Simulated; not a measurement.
Take ZrO2 in the fluorite structure (space group Fm-3m, No. 225; a = 5.0891 Å) as the base.

Method: Kohn–Sham DFT with the r2SCAN functional, run with PAW and 500 eV plane waves, no spin-orbit coupling, earlier PAW set.

Before the change:

```
Item                                    Result
-----------------------------  ---------------
Smallest direct gap                    4.29 eV
Gap character                  indirect, X → Γ
Width of the top valence band          1.67 eV
```

Modification: every lattice vector is shortened by 2.13 %; the atoms relax in the strained cell.

**Question.** What happens to the smallest direct gap?

**Answer.** The smallest direct gap grows by 0.25 eV to 4.54 eV.

**Question.** What happens to the gap character?

**Answer.** The gap character remains indirect, X → Γ.

**Question.** Estimate the effect on the hole mass.

**Answer.** The hole mass (at X) goes from 0.29 mₑ to 0.28 mₑ along k and from 3.6 mₑ to 2.9 mₑ across.

**Question.** How does this affect the width of the top valence band?

**Answer.** The width of the top valence band goes up by 0.05 eV (1.67 eV → 1.72 eV).

Masses are band curvatures over ±0.01 Å⁻¹ around the edge. Along k means along the line from Γ to the band edge. Stability against distortions was not tested. This is not the structure that ZrO2 has at room temperature and ambient pressure.
